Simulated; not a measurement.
Band offset of SiC/GaN (001) on GaN by the potential line-up, from a (001) superlattice of 6 double layers of SiC and 6 of GaN (both in the zinc blende type), in-plane lattice that of GaN; at each interface one plane holds the two anions half and half, in a 1x2 pattern; the cell holds N12C12Si12Ga12 (GaN held in this type, which need not be the stable form). Offsets are the edge of GaN less that of SiC.

Methods: PBE (plane waves to 420 eV, PAW); r2SCAN (plane waves to 500 eV, PAW); HSE06 (plane waves to 420 eV, PAW). Geometries and values that name no level are of the first. Spin–orbit coupling is left out; PBE gaps are too small against experiment. Its k-point mesh 7×4×1, Fermi–Dirac width 0.01 eV. HSE06 ran on meshes of its own (6×6×5); its edges and gaps are taken over the mesh and over extra points off it, mostly where PBE has its edges.

```tsv
quantity (eV)	SiC	GaN
valence edge over the bulk's mean potential (HSE06)	6.610	3.290
conduction edge over the same (HSE06)	8.237	6.040
```

In the superlattice the mean electrostatic potential energy in GaN lies +2.644 eV against that in SiC (PBE).

**Question.** Work out the offsets and the type of alignment.

**Answer.** Valence: 3.290 − (6.610) + (+2.644) = -0.676 eV. Conduction: 6.040 − (8.237) + (+2.644) = +0.447 eV. The junction is type I (straddling).
